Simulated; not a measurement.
A 48-atom cell of Au on the S site in monolayer 1H MoS2, charge 0, off equilibrium (a step of a relaxation). All values below come from PBE, PAW (plane waves to 420 eV). 3×3×1 Γ-centred k-points, spin-polarised from a moment of 1 μB. The relaxation began from host sites, with small random moves.

```
48
Lattice="12.739 0.000 0.000 -6.369 11.032 0.000 0.000 0.000 20.000" Properties=species:S:1:pos:R:3 pbc="T T T"
Mo     0.017     1.855     9.960
Au     1.599     0.939    11.991
S      1.612     0.914     8.385
Mo    -1.580     4.596     9.995
S      0.018     3.674    11.547
S      0.005     3.676     8.413
Mo    -3.179     7.366    10.002
S     -1.590     6.432    11.557
S     -1.593     6.435     8.435
Mo    -4.755    10.117     9.964
S     -3.195     9.219    11.573
S     -3.189     9.192     8.419
Mo     3.175     1.824     9.978
S      4.767     0.928    11.556
S      4.773     0.929     8.422
Mo     1.599     4.587     9.987
S      3.189     3.667    11.557
S      3.195     3.670     8.424
Mo    -0.001     7.352     9.994
S      1.594     6.429    11.553
S      1.595     6.435     8.435
Mo    -1.603    10.120     9.994
S     -0.008     9.195    11.549
S     -0.005     9.198     8.438
Mo     6.370     1.835     9.999
S      7.965     0.915    11.559
S      7.966     0.922     8.435
Mo     4.778     4.601    10.000
S      6.372     3.677    11.560
S      6.372     3.678     8.443
Mo     3.187     7.355    10.000
S      4.777     6.438    11.561
S      4.783     6.441     8.437
Mo     1.595    10.114     9.998
S      3.192     9.197    11.554
S      3.192     9.194     8.440
Mo     9.563     1.830    10.002
S     11.196     0.927    11.562
S     11.157     0.922     8.427
Mo     7.966     4.598    10.003
S      9.561     3.674    11.557
S      9.556     3.673     8.443
Mo     6.369     7.363    10.005
S      7.965     6.440    11.556
S      7.964     6.442     8.446
Mo     4.797    10.122     9.992
S      6.377     9.227    11.558
S      6.376     9.198     8.427
```

### Question
Which atoms (counted from 1) feel the largest forces, and how much energy is released by the end of this relaxation?

### Answer

```tsv
atom	Fx	Fy	Fz	size (eV/Å)
S3	-0.20	0.02	0.66	0.69
Mo1	-0.31	0.48	-0.35	0.67
Mo10	0.23	-0.53	-0.15	0.59
Mo13	0.38	0.30	-0.02	0.49
S17	-0.19	-0.09	-0.14	0.26
```
Relaxation lowers the energy by 0.086 eV.
